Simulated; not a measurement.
We consider BaTe (Pm-3m, No. 221, 2 atoms in the cell; start mp-2600; a measured phase of this formula has another space group), described by PBEsol+SOC (PAW).

Numerical settings: plane-wave cutoff 520 eV, 8×8×8 k mesh, Fermi–Dirac smearing 0.01 eV, PAW data made under PBE.

Cell (relaxed with PBEsol):

BaTe has the cubic space group Pm-3m (No. 221), the CsCl type structure, Pearson symbol cP2. Lattice parameters: a = b = c = 4.1612 Å, α = β = γ = 90.00°. Ba on 1a sees 8 Te at 3.604 Å (cubic). Te on 1b is surrounded by 8 Ba at 3.604 Å (cubic). (Neighbours: up to the widest gap in distance over summed covalent radii, below 1.35, at either atom; cation-cation and far metal-metal contacts left out.)

Problem. What does this level give for the band gap and smallest direct gap on the k points sampled?

Solution. 
* **band gap**: 0.61 eV (indirect)
* **smallest direct gap on the k points sampled**: 0.69 eV

It cost very roughly 60 core-seconds of CPU time.

A start named mp-… is a Materials Project structure, which need not be a measured phase.
